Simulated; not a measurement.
SnTe, response to strain

The parent structure is SnTe in the rock salt structure (space group Fm-3m, No. 225).

```yaml
crystal:
  lattice:
    - [0.00000, 3.11741, 3.11741]
    - [3.11741, 0.00000, 3.11741]
    - [3.11741, 3.11741, 0.00000]
  atoms:
    - { symbol: Sn, position: [0.00000, 0.00000, 0.00000] }
    - { symbol: Te, position: [0.50000, 0.50000, 0.50000] }
```

Cartesian axes are those of the cell as printed.

Strains are applied to the cell, and under biaxial strain the out-of-plane vector relaxes. The strained cells keep inversion symmetry (space group R-3m), which holds both atoms at their sites, so the polar shift of Sn against Te that SnTe is prone to was not allowed.

Level of theory: LDA/PAW, spin-orbit coupling left out.

Notes on the quantities. energy relative to the base: free energy F; pressure: mean of the normal stresses, compression positive.

```csv
change,energy relative to the base,pressure,shortest interatomic distance
base,0 meV/atom,0.0 GPa,311.7 pm
"biaxial strain −2.50 %, plane normal [111], relaxed out of plane",+8.6 meV/atom,1.2 GPa,309.5 pm
"biaxial strain −2.08 %, plane normal [111], relaxed out of plane",+6.0 meV/atom,1.0 GPa,309.8 pm
"biaxial strain −1.67 %, plane normal [111], relaxed out of plane",+3.9 meV/atom,0.8 GPa,310.2 pm
"biaxial strain −1.25 %, plane normal [111], relaxed out of plane",+2.2 meV/atom,0.6 GPa,310.5 pm
"biaxial strain −0.83 %, plane normal [111], relaxed out of plane",+1.0 meV/atom,0.4 GPa,310.9 pm
"biaxial strain +1.25 %, plane normal [111], relaxed out of plane",+2.1 meV/atom,-0.6 GPa,313.0 pm
"biaxial strain +1.67 %, plane normal [111], relaxed out of plane",+3.7 meV/atom,-0.8 GPa,313.5 pm
"biaxial strain +2.08 %, plane normal [111], relaxed out of plane",+5.8 meV/atom,-1.0 GPa,313.9 pm
"biaxial strain +2.50 %, plane normal [111], relaxed out of plane",…,…,…
```

Task: Some entries are withheld; estimate them.

Result: 
- biaxial strain +2.50 %, plane normal [111], relaxed out of plane, energy relative to the base: +8.3 meV/atom
- biaxial strain +2.50 %, plane normal [111], relaxed out of plane, pressure: -1.1 GPa
- biaxial strain +2.50 %, plane normal [111], relaxed out of plane, shortest interatomic distance: 314.3 pm

A case with no gap was solved on a k-mesh chosen for an insulator, which is coarse for it. No phonon test of stability was made. All final runs are without spin polarisation.
